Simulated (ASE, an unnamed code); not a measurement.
# L1₂ (Cu3Au-type) Cu3Au: properties by level of theory

Reference values: lattice constant a 3.75 Å (measured, temperature not stated, not corrected to a static lattice; as tabulated in Nepal et al. (2019), arXiv:1905.09348); formation enthalpy -0.074 eV/atom (measured, 320 K, not corrected to a static lattice; as tabulated in Nepal et al. (2019), arXiv:1905.09348).

```
level (code)    lattice constant a (Å)  formation enthalpy (eV/atom)
--------------  ----------------------  ----------------------------
EMT (ASE)                        3.708                        -0.010
rVV10 (unnamed code)                   3.806                           ___
HSE06 (unnamed code)                   3.773                           ___
```

### Question
Fill in the missing entries.

### Answer

- rVV10 (unnamed code), formation enthalpy (eV/atom): -0.022
- HSE06 (unnamed code), formation enthalpy (eV/atom): -0.080

Differences from the reference values (errors of the level alone only where the reference is corrected to a static lattice):

```csv
level,lattice constant a (%),formation enthalpy (eV/atom)
EMT,-1.12,+0.064
rVV10,+1.49,+0.052
HSE06,+0.61,-0.006
```

Nearest: lattice constant a, not ranked (reference at room or unstated temperature); formation enthalpy, HSE06 (-0.006 eV/atom, against +0.052 for rVV10). Empirical potentials aren't ranked on values they can be fitted to.

Empirical potentials (EMT) are fitted to chosen data, which need not cover the solid at hand: agreement can be built in, and what lay outside the fit can be far off.

Caveats: hybrids on metals are sensitive to the k mesh and can open a false gap (HSE06). The unnamed code's density-functional and Hartree–Fock values are scalar-relativistic unless marked +SOC, with PAW data made under PBE.

Differences are worked out from the printed values.

The computed numbers hold no vibrational or temperature effects.
